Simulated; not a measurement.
Effect of strain tensor (xx, yy, zz, yz, xz, xy) = (−0.38, −2.02, −0.59, +0.86, −0.53, +0.66) % on hypothetical Fm-3m WGe2

The parent structure is WGe2 (space group Fm-3m, No. 225; a = 6.078 Å; a hypothetical phase, not in the database extracts checked). Axes: x, y, z lie along the cube axes.

Perturbation: the symmetric strain tensor [-0.0038 0.0066 -0.0053; 0.0066 -0.0202 0.0085; -0.0053 0.0085 -0.0059], atoms relaxed at fixed cell.

Calculations: unnamed code, r2SCAN, PAW, cutoff 500 eV, no spin-orbit coupling. Settings: 13×13×13 k-points, 0.05 eV Fermi–Dirac smearing.

| quantity | base | changed | shift |
|---|---|---|---|
| volume per atom | 18.71 Å³ | 18.15 Å³ | -0.56 Å³ |
| space group | Fm-3m (No. 225) | P-1 (No. 2) | – |
| shortest interatomic distance | 2.632 Å | 2.605 Å | -0.027 Å |
| energy relative to the base (free energy F) | 0 meV/atom | +5.3 meV/atom | +5.3 meV/atom |
| pressure (mean of the normal stresses, compression positive) | 0.0 GPa | 4.1 GPa | +4.1 GPa |
| band gap | zero | zero | – |
| stress (xx, yy, zz, yz, xz, xy; compression positive) (rough) | – | (4.3, 3.9, 4.2, 0.9, -0.4, 0.6) GPa | – |

Final structure:

```xyz
3
Lattice="0.0040 3.0036 3.0471 3.0116 0.0459 3.0052 3.0474 2.9976 0.0100" Properties=species:S:1:pos:R:3 pbc="T T T"
W      0.0000     0.0000     0.0000
Ge     1.4900     1.5268     1.4963
Ge     4.5730     4.5204     4.5660
```

Without a gap, meshes like the base's 13×13×13 leave anisotropic stresses uncertain by several tenths of a GPa, and small strain energies with them. With compression positive, the shear stresses have the same signs as the shear strains, so they drive the shear further instead of restoring the cube: the cubic phase appears elastically unstable at this level, held only by its symmetry. No phonon test of stability was made. All final runs are without spin polarisation. WGe2 has a high density of states at the Fermi level and may be magnetic at this level.
